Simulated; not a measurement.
Si (diamond structure), cut as [111] wire, surface passivated with hydrogen (14 Si and 18 H atoms per period), round, centred on atom, 0.62 nm across; geometry relaxed with PBE. The relaxation kept the symmetry of its start, so a lower minimum of less symmetry isn't excluded. The period along the axis is held at the bulk value. With PBE the gap on the k-mesh of the run is 3.45 eV. k-points: Γ-centred 1×1×3 mesh; occupations: Fermi-Dirac, 0.020 eV; spin polarisation not allowed. Scalar-relativistic, no spin-orbit coupling.

**Question.** What gap does the program with HSE06 give on the same geometry and mesh?

**Answer.** 4.26 eV, wider by 0.81 eV.
